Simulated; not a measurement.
## YN: uniaxial strain ε_zz = +2.00 %

Consider YN in the rock salt structure (space group Fm-3m, No. 225; a = 4.906 Å). Axes: x, y, z lie along the cube axes.

It is then changed as follows: uniaxial strain ε_zz = +2.00 %, all other strain components held at zero, atoms relaxed at fixed cell.

Level of theory: PBE (PAW, no spin-orbit coupling). Γ-centred 12×12×12 mesh, Fermi–Dirac width 0.05 eV.

The volume per atom goes up by 0.295 Å³ to 15.05 Å³ and the space group changes from Fm-3m (No. 225) to I4/mmm (No. 139). The energy increases by 5.3 meV/atom and the pressure (mean of the normal stresses, compression positive) goes from zero to -2.90 GPa. The band gap hardly moves (0.21 eV against 0.20 eV) and the gap character amounts to indirect, Γ → X. The smallest direct gap grows by 0.01 eV, from 0.61 eV to 0.62 eV and the electron mass changes from 1.3 mₑ along k, 0.11 mₑ across (at X) to 1.3 mₑ along k, 0.12 mₑ across (at X). The valence-band top at Γ (three highest levels, from the VBM) goes from 0.00, 0.00, 0.00 eV to 0.00, 0.00, -0.08 eV and the valley order (the lowest conduction-band minima on the path, energy above the VBM, named in the base's zone) goes from X along ⟨100⟩ 0.21 eV to X along [100] 0.20 eV; X along [001] 0.25 eV. The stress (xx, yy, zz, yz, xz, xy; compression positive) comes out as (-1.58, -1.58, -5.53, 0.00, 0.00, 0.00) GPa.

Final structure:

```
CELL_PARAMETERS angstrom
      0.00000     2.45292     2.50198
      2.45292     0.00000     2.50198
      2.45292     2.45292     0.00000
ATOMIC_POSITIONS crystal
  Y  0.00000 0.00000 0.00000
  N  0.50000 0.50000 0.50000
```

Masses are band curvatures over ±0.01 Å⁻¹ around the edge. Along k means along the line from Γ to the band edge. No phonon test of stability was made. The zero or small gap of YN can change with the level of theory. Labels are those of the standard path for the cell's own space group.
